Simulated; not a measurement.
System: Ta vacancy in TaRh3 (Pm-3m) (neutral cell). Level of theory: PBE, PAW (plane waves to 420 eV).

Settings: 32 host sites, the relaxed PBE lattice, a 2×2×2 k-point mesh shifted by half a step, smearing 0.10 eV, spin-restricted, no image-charge correction. Energies are static. Spin-orbit coupling is left out. Forms of the defect that were not tried may lie lower.

Barriers: single points on a 4×4×4 k-point mesh shifted by half a step at the bands' geometries (they differ from the bands' own by up to 0.33 eV, and are uncertain by about as much).

The step: one Rh neighbour of the other sublattice jumps into the vacancy and becomes an antisite. Atoms about the jump, Cartesian Å from the middle of the jump, before and after:

```csv
atom,x0,y0,z0,x1,y1,z1
Rh1,0.00,-0.94,0.94,0.00,0.94,-0.94
Rh2,1.94,1.00,0.94,1.92,0.99,0.93
Rh3,-1.94,1.01,0.94,-1.92,0.99,0.93
Rh4,1.94,-0.94,-1.00,1.92,-0.93,-0.99
Rh5,-1.95,-0.94,-1.00,-1.92,-0.93,-0.99
Rh6,0.00,-0.94,-2.95,0.00,-0.93,-2.93
Rh7,0.00,2.95,0.94,0.00,2.93,0.93
Ta8,0.00,-2.89,-1.00,0.00,-2.86,-0.97
Ta9,0.00,1.00,2.89,0.00,0.97,2.86
```

**Question.** Where do these atoms stand at the saddle point, and how high is it?

**Answer.** 
```csv
atom,x,y,z
Rh1,0.00,0.04,-0.05
Rh2,2.08,1.03,0.96
Rh3,-2.08,1.03,0.96
Rh4,2.08,-0.97,-1.04
Rh5,-2.08,-0.97,-1.04
Rh6,0.00,-0.90,-2.89
Rh7,0.00,2.88,0.89
Ta8,0.00,-2.87,-1.01
Ta9,0.00,1.00,2.86
```
It lies 2.32 eV above the start and 1.12 eV above the end. The saddle point's order was not checked, and it lies on a symmetry element of the cell, where a band can be held.
